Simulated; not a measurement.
This concerns the strain energy of AgI, cell A over cell B. The value is E(A) − E(B), in meV per atom.

A: AgI (wurtzite, P6₃mc), 4 atoms in the cell, strained: lattice held at the given values, k-point mesh 8×8×4 on the run's own vectors.
```
AgI
1.0
    4.47222     0.00000     0.00000
   -2.23611     3.87305     0.00000
    0.00000     0.00000     7.70379
Ag I
2 2
Cartesian
  0.00000   2.58204   0.07580
  2.23611   1.29102   3.92770
  0.00000   2.58204   2.85087
  2.23611   1.29102   6.70276
```

B: AgI (wurtzite, P6₃mc), 4 atoms in the cell, strained: lattice held at the given values, k-point mesh 7×7×4 on the run's own vectors.
```
AgI
1.0
    4.65856     0.00000     0.00000
   -2.32928     4.03443     0.00000
    0.00000     0.00000     7.55274
Ag I
2 2
Direct
  0.33333   0.66667   0.00124
  0.66667   0.33333   0.50124
  0.33333   0.66667   0.37866
  0.66667   0.33333   0.87866
```

Computed with an electronic-structure code (plane waves, PAW), the program's default PAW set, cutoff 420 eV, 500 eV for r2SCAN. The structures are at rest with PBE, within the held lattices; other levels are single points on them. HSE06 runs on coarser k-point meshes, mended by the PBE difference between the two meshes. Neutral cells; Fermi-Dirac smearing of at most 0.05 eV in the solids, energies taken to zero width. The lattices are those relaxed with PBE or held as stated, so at other levels the solids can be strained, which adds to the spread. A dispersion term (D3(BJ), or D4 for r2SCAN) was computed beside these levels and is taken off wherever the name lacks it. Nuclei at rest; no vibrational terms. Spin-orbit coupling is left out.

Task: Give the value at the level PBE.

Result: 25 meV/atom for A less B, so AgI (wurtzite, P6₃mc) (B) lies lower.

Task: How does the value move with the functional?

Result: 
| Level | value (meV/atom) | less PBE |
|---|---|---|
| r2SCAN | 16 | -9 |
| HSE06 | 22 | -3 |

The levels span 9 meV/atom, from r2SCAN (16) to PBE (25).

The program is an electronic-structure code.
